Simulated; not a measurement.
## fluorite-type CoSi2 (0 0 1) on Si0.75Ge0.25, ordered (0 0 1), half a monolayer of S at both interfaces (film strained to the substrate, faces as cut)

A periodic stack without vacuum, fluorite-type CoSi2 (0 0 1) on Si0.75Ge0.25, ordered (0 0 1), half a monolayer of S at both interfaces (film strained to the substrate, faces as cut): substrate slab Ge6Si16, film Co8Si16S2, surface cells [[0, -1], [1, 0]] and [[0, -1], [2, 1]], film strained by +3.2 and +3.2 %, faces GeSi/GeSi and Si/Co as cut (like faces can put a slab off its formula).

The start was prepared with a machine-learned potential, and the result is one local minimum, with the in-plane cell held and forces under 0.04 eV/Å; the film can end far from its bulk form.

Level of theory: PBE (plane waves to 420 eV, PAW). Spin–orbit coupling is left out; the runs are not spin-polarised; PBE gaps are too small against experiment. Its k-point mesh 5×5×1, Fermi–Dirac width 0.05 eV.

interface area: 30.6 Å²
period: 26.96 Å
gaps between the outermost planes at the two interfaces: 0.34 and 0.32 Å
Co–Ge contacts across the interfaces within 1.22 times the sum of covalent radii: 2, mean 2.49 Å
Ge–Si contacts across the interfaces within 1.22 times the sum of covalent radii: 2, mean 2.66 Å
Ge–S contacts across the interfaces within 1.22 times the sum of covalent radii: 2, mean 2.56 Å
Co–Si contacts across the interfaces within 1.22 times the sum of covalent radii: 2, mean 2.39 Å
estimate of the barrier: withheld, since the two interfaces are unlike
slope of the mean potential energy in the substrate: -3.1 MV/cm × e

```xyz
48
Lattice="5.5326 -0.0001 -0.0163 0.0000 5.5327 -0.0571 -2.8664 -0.3394 26.9744" Properties=species:S:1:pos:R:3 pbc="T T T"
Ge    -0.3659    -0.5835     2.5463
Si     2.3923     2.1775     2.4619
Ge     2.4603    -0.5024    -0.2986
Si    -0.4628     2.1322    -0.4076
Si     0.9252     0.8332     1.0935
Si     3.8154     3.5428     1.0737
Ge    -0.3558    -0.5200     8.0583
Si     2.4195     2.2415     8.0235
Si     3.7693     0.8510     3.8827
Si     1.0367     3.5441     3.8654
Ge     2.4056    -0.5528     5.3007
Si    -0.3592     2.2142     5.2487
Si     1.0156     0.8890     6.6574
Si     3.8054     3.5694     6.6220
Ge    -0.4418    -0.4380    13.6919
Si     2.3948     2.2851    13.6819
Si     3.7779     0.8829     9.4243
Si     1.0719     3.6469     9.3837
Ge     2.4194    -0.5010    10.9133
Si    -0.3265     2.2831    10.7029
Si     0.9522     1.0205    12.2128
Si     3.8769     3.5135    12.1759
Co     3.4484     3.3531    19.9594
Co     0.6732     0.5952    19.9873
Co     0.6775     3.3494    17.3189
Co     3.4055     0.5468    17.3270
Co    -1.9786     3.2676    25.1627
Co     0.6906     0.6774    25.1537
Co     0.6849     3.3841    22.5678
Co     3.4609     0.6214    22.5893
Si    -0.7123     4.7407    18.6773
Si     2.0591     1.9762    18.6869
Si     2.0547     4.7152    18.7182
Si    -0.7227     1.9469    18.6712
Si     1.9501     4.7535    16.1936
Si    -0.7759     1.9438    16.0893
Si    -0.9082     4.5386    16.0714
Si     1.8445     1.7545    16.0407
Si    -0.6977     4.7718    23.8658
Si     2.0787     2.0166    23.8815
Si     2.1104     4.7513    23.9432
Si    -0.6525     1.9777    23.7846
Si     2.0635     4.7589    21.2873
Si    -0.6998     1.9889    21.2589
Si    -0.6993     4.7516    21.2617
Si     2.0683     1.9819    21.2799
S      1.8156     4.4284    13.9992
S     -0.6614     1.9964    26.2399
```
